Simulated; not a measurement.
Start of a relaxation of (PbZrO3)4/(LaScO3)4 cubic perovskite (001) superlattice on LaScO3 (PbZrO3 and LaScO3 held in this type, which need not be the stable form; untilted, as the cell's symmetry holds it, where a distortion can lie lower):

```
CELL_PARAMETERS angstrom
      4.07074     0.00000     0.00000
      0.00000     4.07074     0.00000
      0.00000     0.00000    33.38007
ATOMIC_POSITIONS crystal
  Pb 0.00000 0.00000 0.00000
  O  0.50000 0.50000 0.00000
  Zr 0.50000 0.50000 0.06402
  O  0.50000 0.00000 0.06402
  O  0.00000 0.50000 0.06402
  Pb 0.00000 0.00000 0.12805
  O  0.50000 0.50000 0.12805
  Zr 0.50000 0.50000 0.19207
  O  0.50000 0.00000 0.19207
  O  0.00000 0.50000 0.19207
  Pb 0.00000 0.00000 0.25610
  O  0.50000 0.50000 0.25610
  Zr 0.50000 0.50000 0.32012
  O  0.50000 0.00000 0.32012
  O  0.00000 0.50000 0.32012
  Pb 0.00000 0.00000 0.38415
  O  0.50000 0.50000 0.38415
  Zr 0.50000 0.50000 0.44817
  O  0.50000 0.00000 0.44817
  O  0.00000 0.50000 0.44817
  La 0.00000 0.00000 0.51067
  O  0.50000 0.50000 0.51067
  Sc 0.50000 0.50000 0.57165
  O  0.50000 0.00000 0.57165
  O  0.00000 0.50000 0.57165
  La 0.00000 0.00000 0.63262
  O  0.50000 0.50000 0.63262
  Sc 0.50000 0.50000 0.69360
  O  0.50000 0.00000 0.69360
  O  0.00000 0.50000 0.69360
  La 0.00000 0.00000 0.75457
  O  0.50000 0.50000 0.75457
  Sc 0.50000 0.50000 0.81555
  O  0.50000 0.00000 0.81555
  O  0.00000 0.50000 0.81555
  La 0.00000 0.00000 0.87652
  O  0.50000 0.50000 0.87652
  Sc 0.50000 0.50000 0.93750
  O  0.50000 0.00000 0.93750
  O  0.00000 0.50000 0.93750
```

These are PBE (plane waves to 420 eV, PAW) values and carry that method's errors. Spin–orbit coupling is left out. Its k-point mesh 9×9×1, Fermi–Dirac width 0.05 eV.

Held fixed: cell quantities a, b, angles; free forces relaxed under 0.02 eV/Å.

Question: What does it relax into, and how much energy is released?

Answer: The energy falls by 3.448 eV, and the end has space group P4mm, which the start had and the run cannot lower.

```
CELL_PARAMETERS angstrom
      4.07074     0.00000     0.00000
      0.00000     4.07074     0.00000
      0.00000     0.00000    35.26389
ATOMIC_POSITIONS crystal
  Pb 0.00000 0.00000 0.97715
  O  0.50000 0.50000 0.99818
  Zr 0.50000 0.50000 0.05253
  O  0.50000 0.00000 0.06757
  O  0.00000 0.50000 0.06757
  Pb 0.00000 0.00000 0.10941
  O  0.50000 0.50000 0.13000
  Zr 0.50000 0.50000 0.18427
  O  0.50000 0.00000 0.19928
  O  0.00000 0.50000 0.19928
  Pb 0.00000 0.00000 0.24121
  O  0.50000 0.50000 0.26196
  Zr 0.50000 0.50000 0.31624
  O  0.50000 0.00000 0.33117
  O  0.00000 0.50000 0.33117
  Pb 0.00000 0.00000 0.37297
  O  0.50000 0.50000 0.39403
  Zr 0.50000 0.50000 0.44883
  O  0.50000 0.00000 0.46421
  O  0.00000 0.50000 0.46421
  La 0.00000 0.00000 0.50763
  O  0.50000 0.50000 0.51642
  Sc 0.50000 0.50000 0.57389
  O  0.50000 0.00000 0.58100
  O  0.00000 0.50000 0.58100
  La 0.00000 0.00000 0.62499
  O  0.50000 0.50000 0.63547
  Sc 0.50000 0.50000 0.69329
  O  0.50000 0.00000 0.70027
  O  0.00000 0.50000 0.70027
  La 0.00000 0.00000 0.74407
  O  0.50000 0.50000 0.75456
  Sc 0.50000 0.50000 0.81233
  O  0.50000 0.00000 0.81945
  O  0.00000 0.50000 0.81945
  La 0.00000 0.00000 0.86346
  O  0.50000 0.50000 0.87359
  Sc 0.50000 0.50000 0.93029
  O  0.50000 0.00000 0.93537
  O  0.00000 0.50000 0.93537
```
